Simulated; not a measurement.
**A computed series for Cs: response to strain**

Start from Cs in the bcc (W type) structure (space group Im-3m, No. 229; relaxed with 0.1 eV smearing).

```cif
data_Cs2
_chemical_formula_sum 'Cs2'
_space_group_name_H-M_alt 'Im-3m'
_space_group_IT_number 229
_space_group_name_Hall '-I 4 2 3'
_cell_length_a 6.16123
_cell_length_b 6.16123
_cell_length_c 6.16123
_cell_angle_alpha 90.000
_cell_angle_beta 90.000
_cell_angle_gamma 90.000
loop_
_atom_site_label
_atom_site_type_symbol
_atom_site_symmetry_multiplicity
_atom_site_Wyckoff_symbol
_atom_site_fract_x
_atom_site_fract_y
_atom_site_fract_z
_atom_site_occupancy
Cs1 Cs 2 a 0.00000 0.00000 0.00000 1
```
(The calculation used a cell of 1 atom; values per cell refer to that cell.)

Strains are applied to the cell and any free atomic positions relax.

Calculations: PBE/PAW, no spin-orbit coupling.

Notes on the quantities. energy relative to the base: free energy F.

```csv
case,energy relative to the base,pressure,volume per atom
base,0 meV/atom,0.0 GPa,116.94 Å³
isotropic strain −2.50 %,___,___,108.39 Å³
isotropic strain −2.00 %,+2.6 meV/atom,0.1 GPa,110.07 Å³
isotropic strain −1.50 %,+1.4 meV/atom,0.1 GPa,111.76 Å³
isotropic strain −1.00 %,+0.6 meV/atom,0.1 GPa,113.47 Å³
isotropic strain −0.50 %,+0.1 meV/atom,0.0 GPa,115.20 Å³
isotropic strain +0.50 %,+0.2 meV/atom,0.0 GPa,118.71 Å³
isotropic strain +2.00 %,+2.5 meV/atom,-0.1 GPa,124.10 Å³
isotropic strain +2.50 %,+3.8 meV/atom,-0.1 GPa,125.93 Å³
isotropic strain +3.00 %,+5.4 meV/atom,-0.1 GPa,127.79 Å³
```

### Question
What belongs in the blanks?

### Answer

- isotropic strain −2.50 %, energy relative to the base: +4.1 meV/atom
- isotropic strain −2.50 %, pressure: 0.2 GPa

Stability against distortions was not tested. All final runs are without spin polarisation.
